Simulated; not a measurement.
A periodic model of amorphous carbon (C200):

```
C
1.0
   11.47820     0.12631    -0.10933
    0.12653    11.87542    -0.02485
   -0.10940    -0.02487    11.90180
C
200
Direct
  0.23329   0.19999   0.56129
  0.18836   0.42898   0.42595
  0.72919   0.13573   0.13030
  0.52651   0.01805   0.41728
  0.89580   0.68480   0.37773
  0.61897   0.17942   0.14488
  0.52960   0.16779   0.05731
  0.51286   0.10556   0.78608
  0.97697   0.85695   0.74367
  0.08054   0.56926   0.99816
  0.19047   0.58414   0.29432
  0.71317   0.61238   0.26397
  0.39298   0.78864   0.06503
  0.49296   0.44154   0.78399
  0.42937   0.72000   0.16282
  0.58073   0.89143   0.40722
  0.93503   0.93432   0.45116
  0.02529   0.35683   0.36874
  0.59917   0.35413   0.38362
  0.79210   0.20468   0.65168
  0.97591   0.44547   0.31325
  0.47630   0.76489   0.27185
  0.30301   0.93297   0.61917
  0.84209   0.26814   0.84745
  0.55540   0.62889   0.65880
  0.94153   0.80867   0.09231
  0.84634   0.76204   0.02234
  0.92412   0.07937   0.79055
  0.87099   0.47139   0.95636
  0.52258   0.34510   0.95734
  0.55442   0.04392   0.53669
  0.90469   0.65170   0.48866
  0.38976   0.90370   0.06275
  0.46990   0.72153   0.88185
  0.64407   0.70961   0.66659
  0.29723   0.87035   0.72025
  0.76510   0.56577   0.93349
  0.94759   0.43614   0.86517
  0.47817   0.84223   0.84946
  0.07971   0.06616   0.19498
  0.58182   0.80162   0.49438
  0.78266   0.84551   0.59154
  0.55411   0.34446   0.58092
  0.96793   0.29068   0.44281
  0.46159   0.51503   0.51260
  0.69036   0.54555   0.03195
  0.46579   0.25377   0.00448
  0.03427   0.20490   0.49976
  0.12792   0.87573   0.37055
  0.77286   0.03543   0.54269
  0.36130   0.03699   0.63832
  0.82110   0.74161   0.76931
  0.13197   0.30954   0.71292
  0.94378   0.54496   0.13565
  0.43351   0.34028   0.25942
  0.45109   0.21358   0.27058
  0.66466   0.07833   0.57552
  0.39917   0.03937   0.38654
  0.97217   0.97230   0.93790
  0.39275   0.43699   0.69004
  0.15096   0.19464   0.46733
  0.51839   0.52778   0.20741
  0.62848   0.32171   0.89101
  0.81365   0.32460   0.62388
  0.67091   0.17974   0.63235
  0.82496   0.17396   0.42547
  0.00611   0.99595   0.53375
  0.56417   0.32012   0.78040
  0.91476   0.57135   0.55460
  0.71481   0.69078   0.76112
  0.81225   0.16022   0.77259
  0.95354   0.95453   0.82325
  0.18352   0.05747   0.26522
  0.46744   0.42277   0.58880
  0.52005   0.96437   0.22959
  0.45896   0.49007   0.39987
  0.47769   0.57111   0.32097
  0.74283   0.32068   0.91846
  0.10930   0.23579   0.08530
  0.13971   0.19948   0.97091
  0.99315   0.87190   0.37006
  0.22673   0.69338   0.27044
  0.73020   0.82902   0.28059
  0.47414   0.97369   0.12172
  0.43099   0.43119   0.17793
  0.30218   0.97141   0.41323
  0.71895   0.01255   0.30530
  0.74913   0.82997   0.02125
  0.12222   0.56215   0.88621
  0.30143   0.68581   0.17298
  0.93596   0.74912   0.19451
  0.28363   0.34207   0.06042
  0.25098   0.15419   0.29228
  0.20054   0.41497   0.53924
  0.67623   0.40207   0.31060
  0.37108   0.13725   0.32327
  0.26202   0.17174   0.95692
  0.48041   0.01810   0.61564
  0.80512   0.37432   0.02388
  0.18256   0.76105   0.35439
  0.54448   0.56338   0.76723
  0.89278   0.27711   0.05207
  0.86393   0.48072   0.32846
  0.51616   0.04966   0.03756
  0.64535   0.80689   0.95779
  0.89903   0.63152   0.19545
  0.58397   0.26424   0.66739
  0.31592   0.14916   0.62598
  0.71672   0.45826   0.10167
  0.99010   0.91667   0.05359
  0.89710   0.39088   0.67428
  0.80371   0.92495   0.48819
  0.14834   0.34956   0.33292
  0.48981   0.21819   0.74244
  0.83846   0.30169   0.42521
  0.51579   0.86845   0.29785
  0.91108   0.70784   0.85130
  0.18800   0.23628   0.35733
  0.84148   0.59895   0.29933
  0.86823   0.65439   0.95820
  0.19849   0.53098   0.59921
  0.05827   0.22039   0.89126
  0.95186   0.55977   0.01626
  0.56106   0.16790   0.25207
  0.75162   0.93488   0.09353
  0.19154   0.61434   0.49992
  0.93369   0.22201   0.93869
  0.32599   0.33224   0.68256
  0.51527   0.62480   0.12699
  0.58698   0.05362   0.30167
  0.33656   0.25466   0.99599
  0.17745   0.32583   0.11637
  0.96330   0.48990   0.62517
  0.94381   0.77294   0.31664
  0.04021   0.98194   0.13259
  0.21798   0.31639   0.61340
  0.66831   0.79180   0.58356
  0.43605   0.63545   0.79915
  0.50062   0.61904   0.55202
  0.59568   0.69210   0.93392
  0.79936   0.11621   0.32300
  0.56985   0.88730   0.91676
  0.14559   0.52105   0.20087
  0.38445   0.71333   0.97037
  0.90038   0.36207   0.78841
  0.66324   0.61606   0.84525
  0.56996   0.00551   0.94415
  0.34061   0.60835   0.99173
  0.59387   0.62402   0.04043
  0.48103   0.68231   0.35700
  0.26700   0.61688   0.08676
  0.30200   0.53375   0.68444
  0.32236   0.96578   0.98490
  0.08410   0.49445   0.65025
  0.85114   0.13117   0.55062
  0.79302   0.39131   0.34616
  0.01360   0.75865   0.82138
  0.14039   0.74375   0.81839
  0.05781   0.47459   0.83747
  0.01073   0.13267   0.71172
  0.47701   0.37615   0.36175
  0.85749   0.82096   0.68675
  0.18741   0.54583   0.40281
  0.03007   0.17731   0.15947
  0.45865   0.43638   0.90594
  0.17286   0.72657   0.46899
  0.98182   0.11463   0.58012
  0.72542   0.10474   0.84957
  0.02413   0.47252   0.20784
  0.40449   0.90136   0.77994
  0.20579   0.96783   0.33632
  0.51215   0.70696   0.47220
  0.65350   0.49025   0.22140
  0.81952   0.16099   0.21471
  0.69096   0.72193   0.26032
  0.18542   0.82888   0.74436
  0.75272   0.04325   0.04877
  0.64178   0.34221   0.49551
  0.38585   0.49595   0.97674
  0.79192   0.07155   0.93932
  0.15679   0.56991   0.08884
  0.75846   0.34260   0.51934
  0.10716   0.41755   0.74247
  0.44345   0.01404   0.73642
  0.27206   0.91015   0.51044
  0.07799   0.21190   0.76588
  0.91694   0.09213   0.92260
  0.08802   0.91868   0.57769
  0.36394   0.43215   0.08276
  0.13959   0.39651   0.20922
  0.71402   0.90880   0.38419
  0.73929   0.92491   0.20992
  0.31573   0.61117   0.77102
  0.37428   0.23097   0.69733
  0.91461   0.21445   0.15631
  0.08940   0.87879   0.68669
  0.60641   0.08005   0.85450
  0.20241   0.64295   0.83340
  0.16022   0.85119   0.49665
  0.29121   0.05949   0.95028
```

All values below come from PBE, scalar-relativistic without spin-orbit coupling (plane waves to 420 eV, PAW). Neutral PBE cell, which sets geometry, pressure and energy: sampling: a 2×2×2 Γ-centred mesh; Fermi-Dirac width 0.01 eV; collinear spin, started from moments on atoms. In the spin-polarised cell the level spacing at the Fermi energy can part levels of unlike spin.

A CHGNet melt-quench gave the starting glass, which DFT then relaxed. The hot cell started wider than the set density and was brought back towards it in steps. It is the lowest in DFT energy of 4 quenches. It is a model cell: composition and starting density were chosen by hand, and all elements were melted together. No dispersion term was used. Its density started from a set value of 3.17 and ended at 2.46 g/cm³. The simulated quench (nominally 1650 K/ps over its main leg) is rapid and tends to freeze in more defects than a deposited or slowly cooled glass has. A cell of this size samples the disorder only roughly. The volume was held where the preparation left it and the shape relaxed.

Q: Give the pressure, the energy against reference phases and the spacing of the highest filled and lowest empty levels.

A: 
| Quantity | Result |
|---|---|
| Pressure on a 2×2×2 Γ-centred mesh | 7.59 GPa |
| Largest force and stress component on that mesh (the relaxation ran on one k-point at (1/4, 1/4, 1/4)) | 0.16 eV/Å and 7.6 GPa |
| Energy relative to graphite (lowest mix at this level among the phases computed, not always the ambient ones) | 0.738 eV/atom |
| Level spacing at the Fermi energy on a 2×2×2 Γ-centred mesh (PBE) | none: by band count, filled and empty levels overlap by 0.17 eV |
| Net moment | 1.27 μB (unpaired spins of both signs, a broken-symmetry state) |

Q: At PBE and the zone centre, how localised are the states just below and above the Fermi level (participation number: the atoms over which a state spreads)?

A: The highest filled state is spread over 59.5 atoms' worth, largest on C66, with weights by element (charge in smoothed Voronoi cells) C 1.00. The lowest empty state is spread over 47.2 atoms' worth, largest on C175, with weights by element (charge in smoothed Voronoi cells) C 1.00.

These states come from a separate run at the zone centre alone, which ended in another spin state (no net moment) with a level spacing of 0.13 eV. On the 2×2×2 mesh the levels at the Fermi energy are partly filled. A closed spacing in one fast-quenched cell at PBE doesn't show the material to be a metal.

Bonds are counted up to C-C 1.80 Å.

A PBE run started with 1 μB on atoms that lack a bond or may hold spare charge kept moments and lay lower, so the cell was relaxed again with them.
